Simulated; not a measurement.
Model: Cu(111), 3x3 cell, 3 layers, lowest layer fixed; cell 7.6 x 7.6 Å at 60°; about 4 Å thick over the host's atoms, 9 atoms held. These are PBE-D3(BJ) (plane waves to 420 eV, PAW) values and carry that method's errors. Sampling: 4x4x1 k points. The slab states were run without spin polarisation. No Hubbard U. Results hold for this slab, coverage and mesh. Each barrier is the saddle point's height over the relaxed start (climbing-image NEB, finished by a saddle search where needed); no vibrational corrections are included. A partial Hessian shows a single imaginary mode at the top, within the atoms moved. The ends were relaxed from one prepared geometry each.

Structure at the top of the path for: the adsorbed fragment of H2S loses a further H (ending with Cu(3)-H(a2), Cu(12)-S(a0), Cu(21)-H(a2), Cu(24)-H(a2)), starting from the product of an earlier step (H2S dissociates at its S-H bond, S on Cu and H on Cu (to a Cu site 2.5 Å from the first)).

```yaml
crystal:
  lattice:
    - [7.55954, 0.00000, 0.00000]
    - [3.77977, 6.54675, 0.00000]
    - [0.00000, 0.00000, 20.50000]
  atoms:
    - { symbol: Cu, position: [0.00109, 0.99776, 0.25087] }
    - { symbol: Cu, position: [0.22394, 0.22180, 0.14965] }
    - { symbol: Cu, position: [0.11111, 0.11111, 0.04878] }
    - { symbol: Cu, position: [0.99962, 0.33517, 0.24858] }
    - { symbol: Cu, position: [0.22318, 0.55632, 0.15048] }
    - { symbol: Cu, position: [0.11111, 0.44444, 0.04878] }
    - { symbol: Cu, position: [0.99453, 0.66836, 0.24997] }
    - { symbol: Cu, position: [0.22407, 0.88553, 0.14873] }
    - { symbol: Cu, position: [0.11111, 0.77778, 0.04878] }
    - { symbol: Cu, position: [0.33164, 0.99979, 0.25130] }
    - { symbol: Cu, position: [0.55549, 0.22292, 0.14919] }
    - { symbol: Cu, position: [0.44444, 0.11111, 0.04878] }
    - { symbol: Cu, position: [0.32640, 0.33028, 0.25075] }
    - { symbol: Cu, position: [0.55413, 0.55635, 0.15000] }
    - { symbol: Cu, position: [0.44444, 0.44444, 0.04878] }
    - { symbol: Cu, position: [0.32927, 0.67174, 0.25625] }
    - { symbol: Cu, position: [0.55417, 0.88954, 0.15033] }
    - { symbol: Cu, position: [0.44444, 0.77778, 0.04878] }
    - { symbol: Cu, position: [0.66545, 0.00025, 0.25036] }
    - { symbol: Cu, position: [0.88825, 0.22142, 0.14952] }
    - { symbol: Cu, position: [0.77778, 0.11111, 0.04878] }
    - { symbol: Cu, position: [0.67886, 0.32585, 0.25053] }
    - { symbol: Cu, position: [0.88863, 0.55572, 0.14914] }
    - { symbol: Cu, position: [0.77778, 0.44444, 0.04878] }
    - { symbol: Cu, position: [0.66891, 0.66692, 0.25113] }
    - { symbol: Cu, position: [0.88886, 0.88915, 0.15026] }
    - { symbol: Cu, position: [0.77778, 0.77778, 0.04878] }
    - { symbol: S, position: [0.45712, 0.40166, 0.33679] }
    - { symbol: H, position: [0.21274, 0.90203, 0.29881] }
    - { symbol: H, position: [0.56895, 0.53447, 0.30464] }
```

The forward barrier is 0.35 eV. The backward barrier comes out as 0.79 eV, the steps of the saddle search is 1 and the barrier without the D3 term at these geometries is 0.42 eV. The saddle search alone, started from the top of a finished band, cost about 80 core-minutes (a rough figure that leaves out the band and the relaxation of the ends).
